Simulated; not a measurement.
SrTiO3: response to strain

Start from SrTiO$_{3}$ in the cubic perovskite structure (space group Pm-3m, No. 221; a = 3.936 Å). Axes: x, y, z lie along the cube axes.

Strains are applied to the cell and any free atomic positions relax.

Calculations: PBE (plane waves to 420 eV, PAW, without spin-orbit coupling).

Notes on the quantities. energy relative to the base: free energy F.

```tsv
variant	energy relative to the base	shortest interatomic distance	smallest direct gap
base	0 meV/atom	1.968 Å	2.20 eV
uniaxial strain ε_zz = −3.00 %	…	…	2.19 eV
uniaxial strain ε_zz = −2.40 %	+7.5 meV/atom	…	2.19 eV
uniaxial strain ε_zz = −1.80 %	+4.1 meV/atom	1.933 Å	2.19 eV
uniaxial strain ε_zz = −0.60 %	…	1.956 Å	2.20 eV
```

Q: Fill in the withheld entries from the trend.

A: 
- uniaxial strain ε_zz = −3.00 %, energy relative to the base: +12 meV/atom
- uniaxial strain ε_zz = −3.00 %, shortest interatomic distance: 1.909 Å
- uniaxial strain ε_zz = −2.40 %, shortest interatomic distance: 1.921 Å
- uniaxial strain ε_zz = −0.60 %, energy relative to the base: +0.4 meV/atom

No phonon test of stability was made. All final runs are without spin polarisation. Many cubic perovskites are stable only at high temperature; tilts and polar distortions were not tested.

The program is a code for electronic structure.
